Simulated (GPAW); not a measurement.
Several settings converged on Rb (Im-3m, 1 atom in the cell)

```yaml
crystal:
  lattice:
    - [-2.83347, 2.83347, 2.83347]
    - [2.83347, -2.83347, 2.83347]
    - [2.83347, 2.83347, -2.83347]
  atoms:
    - { symbol: Rb, position: [0.00000, 0.00000, 0.00000] }
```

Base method: LDA (Perdew-Wang 92), GPAW PAW datasets LDA (gpaw-data 1.0.1) (plane waves; GPAW).

Base settings: mode = pw; ecut = 600 eV; xc = LDA; kpts = 5 5 5; mesh shift (steps) = 0 0 0; occupations.name = fermi-dirac; occupations.width = 0.1 eV; nbands = -9; convergence.density = 1e-05 e/electron; convergence.energy = 1e-05 eV/electron.

The count of work is k-points × plane waves × bands × iterations; it is no time. Core times come from one kind of shared machine, to one figure; runs under 30 s give none.

**The k-point mesh at a smearing width of 0.3 eV**

In this ladder: occupations.width = 0.3 eV.

Only quantities that move along the ladder and can be compared are tabulated.

| kpts | free energy less the last step's (meV/atom) | pressure (GPa) | count of work / last | core time / last (rough) |
|---|---|---|---|---|
| 3 3 3 | -34.67 | -0.44 | 0.016 | – |
| 4 4 4 | 6.98 | -0.33 | 0.029 | – |
| 5 5 5 | -1.40 | -0.36 | 0.045 | – |
| 6 6 6 | 0.41 | -0.35 | 0.062 | – |
| 9 9 9 | -0.01 | -0.36 | 0.14 | – |
| 11 11 11 | 0.00 | -0.36 | 0.22 | 0.2 |
| 13 13 13 | 0.00 | -0.36 | 0.33 | 0.4 |
| 16 16 16 | 0.00 | -0.36 | 0.57 | 0.5 |
| 20 20 20 | 0.00 | -0.36 | 1.0 | 1 |

Coarsest kpts that holds the free energy within 2 meV/atom of the last step, with all finer ones: 5 5 5, at 0.045 of the last step's count of work; the step before is off by 7.0 meV/atom.

Coarsest kpts that holds the pressure within 0.05 GPa of the last step, with all finer ones: 4 4 4, at 0.029 of the last step's count of work; the step before is off by 0.08 GPa.

**The width of Gaussian smearing**

In this ladder: kpts = 8 8 8; occupations.name = methfessel-paxton; occupations.order = 0.

Narrow widths need finer meshes than wide ones, so the last steps can hold mesh noise.

Only quantities that move along the ladder and can be compared are tabulated; pressure and forces are left out, as mesh noise rules them at narrow widths.

| occupations.width | free energy less the last step's (meV/atom) | energy extrapolated to zero width less the last step's (meV/atom) |
|---|---|---|
| 1 eV | -225.36 | -11.43 |
| 0.5 eV | -62.40 | -7.65 |
| 0.3 eV | -25.39 | -4.33 |
| 0.2 eV | -12.46 | -2.37 |
| 0.1 eV | -3.05 | -0.36 |
| 0.05 eV | 0.00 | 0.00 |

The extrapolated energy settles no width here: smearing's own effect on it would die off much faster below 0.5 eV than these rows do. The slow drift is mostly noise of the 8 8 8 mesh, which is too coarse for the 0.05 eV reference.

Widest occupations.width that holds the free energy within 5 meV/atom: not settled: the last two steps still differ by 3.0 meV/atom, over half the tolerance, so the ladder does not show it.

The extrapolation to zero width removes most of the smearing's effect on the energy.

**The width of cold smearing**

In this ladder: kpts = 8 8 8; occupations.name = marzari-vanderbilt.

Narrow widths need finer meshes than wide ones, so the last steps can hold mesh noise.

Only quantities that move along the ladder and can be compared are tabulated; pressure and forces are left out, as mesh noise rules them at narrow widths.

```csv
occupations.width,free energy less the last step's (meV/atom)
1 eV,-54.31
0.5 eV,-13.29
0.3 eV,-6.70
0.2 eV,-3.89
0.1 eV,-0.98
0.05 eV,0.00
```

This ladder settles no width either: the differences at 0.3 eV and below are mostly mesh noise in the 0.05 eV reference, not an error of cold smearing. A finer mesh is needed to judge them.

On the base run: the starting cell has typed, rounded lattice constants, without a prior relaxation at this level. Its lattice was rescaled by up to half a per cent.

Left out of this page: 4 runs of the series outside the window shown, repeating another row's setting, or not comparable.
